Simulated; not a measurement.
Worked example: self-consistent single point of PbO (litharge type, lowered to P4mm by one Pb atom moved off its site; 4 atoms in the cell) in the unnamed code.

Method: PBE (plane waves, PAW; the unnamed code).

The change in words: lattice scaled by 0.98; kpoints.mp_grid.grid: 6 6 5 → 7 7 6. Reference geometry:
```xyz
4
Lattice="3.9919 0.0000 0.0000 0.0000 3.9919 0.0000 0.0000 0.0000 5.0351" Properties=species:S:1:pos:R:3 pbc="T T T"
Pb     1.9960     0.0000     3.9018
Pb     0.0000     1.9960     1.1832
O      1.9960     1.9960     0.0000
O      0.0000     0.0000     0.0000
```

Reference input (self-consistent single point, DFT, PBE, plane waves, default PAW files): basis.ecutwfc = 30.9 Ry; kpoints.mp_grid.grid = 6 6 5; hamiltonian.xc = pbe; hamiltonian.pseudopotentials = {kind: paw} (the program's default PAW files); scf.occupations.method = fermi_dirac; scf.occupations.width = 0.0015 Ry. This run's input differs from it in these lines:

Unnamed-code input:
```diff
@@ -2,9 +2,9 @@
   lattice:
-    - [3.991940, 0.000000, 0.000000]
-    - [0.000000, 3.991940, 0.000000]
-    - [0.000000, 0.000000, 5.035060]
+    - [3.912101, 0.000000, 0.000000]
+    - [0.000000, 3.912101, 0.000000]
+    - [0.000000, 0.000000, 4.934359]
   atoms:
-    - { symbol: Pb, position_ang: [1.995970, 0.000000, 3.901819] }
-    - { symbol: Pb, position_ang: [0.000000, 1.995970, 1.183239] }
-    - { symbol: O, position_ang: [1.995970, 1.995970, 0.000000] }
+    - { symbol: Pb, position_ang: [1.956050, 0.000000, 3.823783] }
+    - { symbol: Pb, position_ang: [0.000000, 1.956050, 1.159574] }
+    - { symbol: O, position_ang: [1.956050, 1.956050, 0.000000] }
     - { symbol: O, position_ang: [0.000000, 0.000000, 0.000000] }
@@ -13,3 +13,3 @@
 kpoints:
-  mp_grid: { grid: [6, 6, 5] }
+  mp_grid: { grid: [7, 7, 6] }
 hamiltonian:
```

Output (repeated stretches shortened):

```
SCF iter   1: F=—  HF=-24946.795190 eV  |F-HF|=—  |Δ(HF+E_count)|=         —  Δρ=1.92e-3  dr2=2.11e-3  ethr=1.77e-3  ⟨swp⟩=6.3  Hψ=4452  notcnv=0
all-band conjugate gradients solve this SCF's bands
preconditioner: auto → Resta (q_TF=auto, 2.454 Å⁻¹)
SCF iter   2: F=—  HF=-24946.796375 eV  |F-HF|=—  |Δ(HF+E_count)|=   1.19e-3  Δρ=9.20e-4  dr2=3.24e-4  ethr=5.27e-6  ⟨swp⟩=2.3  Hψ=2269  notcnv=0
   [... lines left out ...]
SCF iter   4: F=—  HF=-24946.796541 eV  |F-HF|=—  |Δ(HF+E_count)|=   4.64e-6  Δρ=6.08e-5  dr2=2.14e-6  ethr=5.00e-8  ⟨swp⟩=2.9  Hψ=1698  notcnv=0
SCF iter   5: F=—  HF=-24946.796542 eV  |F-HF|=—  |Δ(HF+E_count)|=   8.03e-7  Δρ=3.59e-5  dr2=1.09e-6  ethr=5.35e-9  ⟨swp⟩=2.1  Hψ=1765  notcnv=0
SCF iter   6: F=—  HF=-24946.796542 eV  |F-HF|=—  |Δ(HF+E_count)|=   4.86e-8  Δρ=1.13e-5  dr2=1.17e-7  ethr=2.72e-9  ⟨swp⟩=2.0  Hψ=1191  notcnv=0
SCF iter   7: F=-24946.796542 eV  HF=-24946.796542 eV  |F-HF|=4.27e-9  |Δ(HF+E_count)|=   5.44e-8  Δρ=2.67e-6  dr2=6.11e-9  ethr=2.50e-10  ⟨swp⟩=6.5  Hψ=4114  notcnv=0
SCF 1 converged in 7 iterations: F = -24946.796542 eV  dr2 = 6.11e-9
Free energy (F): -24946.796542 eV
Internal energy: -24946.796542 eV  (E = F + TS)
E sigma→0 (E₀):  -24946.796542 eV
Fermi energy:    10.179315 eV
--- Forces (eV/Å), atoms counted from 1 ---
  atom   1  Pb     0.00000000     0.00000000    -1.92632584
  atom   2  Pb    -0.00000000     0.00000000     1.44322647
  atom   3  O     -0.00000000     0.00000000     0.24153795
  atom   4  O      0.00000000     0.00000000     0.24153795
--- Stress (GPa, compression-positive) ---
       12.252498       0.000000       0.000000
        0.000000      12.252498       0.000000
        0.000000       0.000000      10.565070
  P = ⅓ Tr σ = 11.6900 GPa (116.900 kbar)
  The stress holds the Pulay correction. Without it, at fixed plane waves, as pw.x and ABINIT print it: P = 11.3713 GPa
```

The run converged in 7 iterations. Against the reference run the free energy rises by 61.0 meV/atom, the pressure goes from 5.23 to 11.69 GPa, the largest force goes from 0.950 to 1.926 eV/Å and the gap on the mesh goes from 1.389 to 1.531 eV.

The starting cell has typed, rounded lattice constants, without a prior relaxation at this level. Its lattice was rescaled by up to half a per cent. One atom was moved a little off its site on purpose. For this run, on top of that: lattice scaled by 0.98. Spin-orbit coupling is off. With a pressure of about 12 GPa the cell is away from its equilibrium volume at this level. Forces in this geometry exceed 1 eV/Å. The unnamed code's pressure includes its estimate of the finite-basis (Pulay) stress. Another mesh or the band path of this cell gives a smaller gap, so this value is not converged in the mesh. The reference run used a different mesh, so the rise of the gap can't be put down to the compression.
